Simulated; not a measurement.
Structure of molten Ti16Te32 (periodic cell): The frame is taken from the liquid, at a set temperature of 1150 K (mean kinetic temperature of the stretch 1162 K), run with the CHGNet potential and a short-range wall. The volume is set by the preparation, not predicted. It is a model cell: composition and starting density were chosen by hand, and all elements were melted together. Levels lie close to the Fermi energy in this frame, and no moments were tried. The stretch lasted under a few ps.

```
CELL_PARAMETERS angstrom
     11.07909     0.00000     0.00000
      0.00000    11.07909     0.00000
      0.00000     0.00000    11.07909
ATOMIC_POSITIONS crystal
  Ti 0.64375 0.24195 0.11687
  Ti 0.35231 0.84550 0.58239
  Ti 0.96989 0.71507 0.78953
  Ti 0.96929 0.74534 0.07569
  Ti 0.19001 0.62605 0.16791
  Ti 0.90583 0.90562 0.37961
  Ti 0.40780 0.24775 0.39097
  Ti 0.27956 0.48303 0.93788
  Ti 0.50754 0.54919 0.51046
  Ti 0.64826 0.19575 0.50013
  Ti 0.65441 0.53023 0.07173
  Ti 0.97820 0.40331 0.45628
  Ti 0.44593 0.06646 0.65817
  Ti 0.91242 0.01417 0.13880
  Ti 0.17905 0.12466 0.00540
  Ti 0.47616 0.10897 0.93970
  Te 0.02797 0.59700 0.33099
  Te 0.36074 0.62950 0.69526
  Te 0.80628 0.80485 0.59614
  Te 0.20615 0.28370 0.82028
  Te 0.05514 0.53927 0.65515
  Te 0.29714 0.98564 0.86701
  Te 0.40031 0.69572 0.34593
  Te 0.42323 0.66920 0.06373
  Te 0.68574 0.99972 0.05046
  Te 0.57180 0.90713 0.81507
  Te 0.12465 0.81950 0.57089
  Te 0.20053 0.72595 0.92364
  Te 0.96577 0.93769 0.92051
  Te 0.76084 0.67777 0.89437
  Te 0.99387 0.54055 0.97859
  Te 0.57725 0.44338 0.31011
  Te 0.23257 0.41843 0.41929
  Te 0.23794 0.10329 0.49997
  Te 0.74505 0.44597 0.54896
  Te 0.93326 0.14083 0.53337
  Te 0.41733 0.13232 0.18216
  Te 0.45977 0.31670 0.62155
  Te 0.53089 0.38154 0.95729
  Te 0.82203 0.38106 0.18810
  Te 0.78789 0.11789 0.32418
  Te 0.28766 0.41899 0.17503
  Te 0.66996 0.12990 0.72328
  Te 0.10276 0.88227 0.24047
  Te 0.49791 0.97354 0.43126
  Te 0.06469 0.20764 0.22007
  Te 0.94051 0.21511 0.96848
  Te 0.78424 0.71852 0.24212
```

All values below come from PBE-D3(BJ), scalar-relativistic without spin-orbit coupling, PAW (unnamed code default set, large-core Te) (plane waves to 420 eV). Sampling: one k-point at (1/4, 1/4, 1/4); Fermi-Dirac width 0.1 eV; no spin polarisation. One k-point is coarse where levels lie close to the Fermi energy, as here: forces can move by some tenths of an eV/Å on a denser mesh.

Task: What static pressure (without the ions' kinetic part) does the frame have on this sampling and cutoff?

Result: -0.64 GPa

Task: List the forces that the calculation returns.

Result: 
```json
[
 {"atom": "Ti1", "Fx": "-0.27", "Fy": "-0.88", "Fz": "1.07"},
 {"atom": "Ti2", "Fx": "0.42", "Fy": "-0.39", "Fz": "-0.09"},
 {"atom": "Ti3", "Fx": "0.14", "Fy": "0.76", "Fz": "-0.60"},
 {"atom": "Ti4", "Fx": "-0.61", "Fy": "0.77", "Fz": "0.50"},
 {"atom": "Ti5", "Fx": "0.71", "Fy": "1.56", "Fz": "-1.16"},
 {"atom": "Ti6", "Fx": "-0.14", "Fy": "-0.85", "Fz": "1.47"},
 {"atom": "Ti7", "Fx": "0.42", "Fy": "0.21", "Fz": "0.34"},
 {"atom": "Ti8", "Fx": "0.38", "Fy": "0.85", "Fz": "0.12"},
 {"atom": "Ti9", "Fx": "-0.61", "Fy": "-0.24", "Fz": "0.66"},
 {"atom": "Ti10", "Fx": "-0.21", "Fy": "0.72", "Fz": "-0.25"},
 {"atom": "Ti11", "Fx": "1.08", "Fy": "1.20", "Fz": "1.50"},
 {"atom": "Ti12", "Fx": "-0.36", "Fy": "-0.66", "Fz": "0.64"},
 {"atom": "Ti13", "Fx": "-0.87", "Fy": "0.44", "Fz": "0.06"},
 {"atom": "Ti14", "Fx": "0.48", "Fy": "0.92", "Fz": "0.06"},
 {"atom": "Ti15", "Fx": "-1.07", "Fy": "1.11", "Fz": "1.11"},
 {"atom": "Ti16", "Fx": "1.41", "Fy": "0.94", "Fz": "0.25"},
 {"atom": "Te17", "Fx": "-0.90", "Fy": "0.38", "Fz": "0.36"},
 {"atom": "Te18", "Fx": "0.83", "Fy": "-0.46", "Fz": "0.04"},
 {"atom": "Te19", "Fx": "0.23", "Fy": "-0.01", "Fz": "-0.21"},
 {"atom": "Te20", "Fx": "0.17", "Fy": "-0.06", "Fz": "0.00"},
 {"atom": "Te21", "Fx": "-0.13", "Fy": "-0.84", "Fz": "-0.38"},
 {"atom": "Te22", "Fx": "-0.14", "Fy": "-1.16", "Fz": "-1.71"},
 {"atom": "Te23", "Fx": "-0.24", "Fy": "0.43", "Fz": "1.00"},
 {"atom": "Te24", "Fx": "1.52", "Fy": "0.05", "Fz": "-0.33"},
 {"atom": "Te25", "Fx": "-0.94", "Fy": "0.36", "Fz": "0.53"},
 {"atom": "Te26", "Fx": "-0.61", "Fy": "-0.91", "Fz": "-1.02"},
 {"atom": "Te27", "Fx": "-1.36", "Fy": "0.05", "Fz": "-0.02"},
 {"atom": "Te28", "Fx": "-1.21", "Fy": "-0.31", "Fz": "0.17"},
 {"atom": "Te29", "Fx": "0.67", "Fy": "-0.22", "Fz": "-1.12"},
 {"atom": "Te30", "Fx": "-0.94", "Fy": "-0.25", "Fz": "0.44"},
 {"atom": "Te31", "Fx": "1.17", "Fy": "-1.81", "Fz": "-0.22"},
 {"atom": "Te32", "Fx": "-0.68", "Fy": "-0.91", "Fz": "-1.43"},
 {"atom": "Te33", "Fx": "-0.45", "Fy": "-0.49", "Fz": "2.02"},
 {"atom": "Te34", "Fx": "0.04", "Fy": "-0.50", "Fz": "0.57"},
 {"atom": "Te35", "Fx": "0.35", "Fy": "-0.19", "Fz": "0.08"},
 {"atom": "Te36", "Fx": "0.67", "Fy": "0.39", "Fz": "0.40"},
 {"atom": "Te37", "Fx": "-0.43", "Fy": "-0.52", "Fz": "-1.38"},
 {"atom": "Te38", "Fx": "0.14", "Fy": "0.54", "Fz": "-0.12"},
 {"atom": "Te39", "Fx": "-1.30", "Fy": "-1.21", "Fz": "-1.66"},
 {"atom": "Te40", "Fx": "0.34", "Fy": "1.19", "Fz": "-0.34"},
 {"atom": "Te41", "Fx": "-0.96", "Fy": "-0.75", "Fz": "-1.09"},
 {"atom": "Te42", "Fx": "0.32", "Fy": "-1.25", "Fz": "-1.40"},
 {"atom": "Te43", "Fx": "0.90", "Fy": "0.31", "Fz": "1.28"},
 {"atom": "Te44", "Fx": "0.79", "Fy": "0.27", "Fz": "-0.45"},
 {"atom": "Te45", "Fx": "1.03", "Fy": "0.80", "Fz": "0.22"},
 {"atom": "Te46", "Fx": "0.31", "Fy": "-0.40", "Fz": "-0.01"},
 {"atom": "Te47", "Fx": "-0.13", "Fy": "0.23", "Fz": "0.23"},
 {"atom": "Te48", "Fx": "0.02", "Fy": "0.75", "Fz": "-0.13"}
]
```
(forces in eV/Å)
